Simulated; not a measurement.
**rock-salt LiF (0 0 1) on zinc-blende GaAs (0 0 1) (film strained to the substrate, started from cuts of the bulks and a machine-learned relaxation; metallic at this level, with no gap by band count; slabs As6Ga5 and F12Li12, which can lie off the formulas)**…

A periodic stack without vacuum, rock-salt LiF (0 0 1) on zinc-blende GaAs (0 0 1) (film strained to the substrate, started from cuts of the bulks and a machine-learned relaxation; metallic at this level, with no gap by band count; slabs As6Ga5 and F12Li12, which can lie off the formulas): substrate slab As6Ga5, film F12Li12, surface cells [[1, 0], [1, 1]] and [[0, -1], [2, 1]], film strained by -0.1 and -0.1 %, outermost planes As/As and FLi/FLi as cut, which need not be the usual terminations and can put a slab off its formula.

The start was prepared with a machine-learned potential, and the result is one local minimum, with the in-plane cell held and forces under 0.04 eV/Å; the film can end far from its bulk form.

The numbers are results of PBE (plane waves to 420 eV, PAW), not measurements. Scalar-relativistic, without spin–orbit coupling; the runs are not spin-polarised; PBE gaps are too small against experiment. No dispersion correction was used, and plain PBE tends to hold weakly bound slabs like these too far apart. Its k-point mesh 6×6×1, Fermi–Dirac width 0.05 eV.

```
Property                                                                           Result
------------------------------------------------------------------------  ---------------
interface area                                                                    16.5 Å²
period                                                                            31.77 Å
heights between the nearest atoms of the two slabs at the two interfaces  3.58 and 3.59 Å
```

```
CELL_PARAMETERS angstrom
      4.06278     0.00001    -0.00905
      0.00001     4.06278     0.01073
     -0.40926     1.77381    31.77389
ATOMIC_POSITIONS crystal
  As 0.00776 0.41328 0.15017
  As 0.49564 0.95569 0.05954
  As 0.02799 0.33151 0.33099
  As 0.51806 0.87222 0.24048
  As 0.05015 0.26479 0.51177
  As 0.53873 0.79072 0.42126
  Ga 0.01264 0.89290 0.19498
  Ga 0.50247 0.43562 0.10375
  Ga 0.03340 0.81071 0.37647
  Ga 0.52265 0.35153 0.28574
  Ga 0.54488 0.26877 0.46763
  F  0.05456 0.39592 0.68933
  F  0.55456 0.89596 0.68936
  F  0.54706 0.42525 0.62447
  F  0.04700 0.92473 0.62475
  F  0.06948 0.33757 0.81766
  F  0.56950 0.83753 0.81765
  F  0.56201 0.36689 0.75342
  F  0.06201 0.86689 0.75343
  F  0.08456 0.27857 0.94654
  F  0.58474 0.77761 0.94637
  F  0.57698 0.30799 0.88172
  F  0.07700 0.80817 0.88172
  Li 0.55450 0.39622 0.68893
  Li 0.05446 0.89620 0.68894
  Li 0.04735 0.42430 0.62644
  Li 0.54727 0.92425 0.62682
  Li 0.56948 0.33756 0.81756
  Li 0.06945 0.83768 0.81756
  Li 0.06202 0.36693 0.75346
  Li 0.56203 0.86687 0.75349
  Li 0.58417 0.27888 0.94438
  Li 0.08431 0.77971 0.94435
  Li 0.07700 0.30811 0.88208
  Li 0.57708 0.80775 0.88209
```
